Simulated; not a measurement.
AlAs (R3m), PBEsol with spin-orbit coupling, rigid bands: Condition of this run: uniaxial stress along [111] of -1 GPa (compression positive) (the target of the relaxation). band gap 1.22 eV, N_c = 1.67e19 cm⁻³ and N_v = 1.24e19 cm⁻³ at 300 K, conductivity masses of 0.328 mₑ (electrons) and 0.554 mₑ (holes). Take k_BT = 0.02585 eV.

**Question.** Find the intrinsic carrier density and the intrinsic Fermi level.

**Answer.** n_i = √(N_c N_v) exp(−E_g/2k_BT) = 1.44e19 × exp(−23.60) = 8.1e8 cm⁻³. The level lies (k_BT/2) ln(N_v/N_c) = -4 meV from mid-gap (positive towards the conduction band). Each 0.1 eV added to the gap lowers n_i by a factor of 6.9.

**Question.** What thermal injection velocity √(2k_BT/πm) limits a ballistic channel?

**Answer.** 9.39e6 cm/s for electrons and 7.23e6 cm/s for holes, a ratio of √(m_h/m_e) = 1.30, for dilute carriers.

**Question.** A film of it is 5 nm thick. Estimate the confinement energies in an infinite well.

**Answer.** ħ²π²/(2m t²) = 0.376 eV·nm²/(m/mₑ × t²) gives 45.9 meV for electrons and 27.2 meV for holes, so the gap would widen to about 1.29 eV. Finite barriers and nonparabolic bands lower this, and with several valleys or bands the heaviest mass along the normal sets the lowest level, not this average.

Rigid, parabolic bands with the computed gap; masses take one relaxation time for all states.
